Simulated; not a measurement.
**C interstitial in fcc Ag**

Method: PBE, PAW (plane waves to 420 eV). Details: 32-site cell; 6×6×6 shifted k-points; start: void with 6Ag nearest; finite-size errors of tenths of an eV; the relaxation kept the symmetry of the starting site.

Neighbours after relaxation, in Å: of the C atom: Ag 2.18, Ag 2.18, Ag 2.18, Ag 2.18, Ag 2.18, Ag 2.18.

Formation energies E_f are those of the neutral cell. Chemical conditions: host crystal and elements as references (Δμ(C) = 0.00 eV; C taken from its element, since no compound that bounds it was computed at this level; only phases computed here count, gases as isolated molecules at 0 K). Reference phases: C: graphite.

The name describes the start; the neighbours show where the added atom ended.

| charge | moment (μB) | point group | largest move off a lattice site (Å) | E_f, host crystal and elements as references (eV) |
|---|---|---|---|---|
| 0 | not spin-polarised | Oh | 0.11 | 4.18 |

Point groups are those of the whole cell at tolerances of 0.03 and 0.1 Å ("near" where only the looser one holds); none is given for unsettled states.

The energy is that of the octahedral site alone; no comparison with other sites is shown.
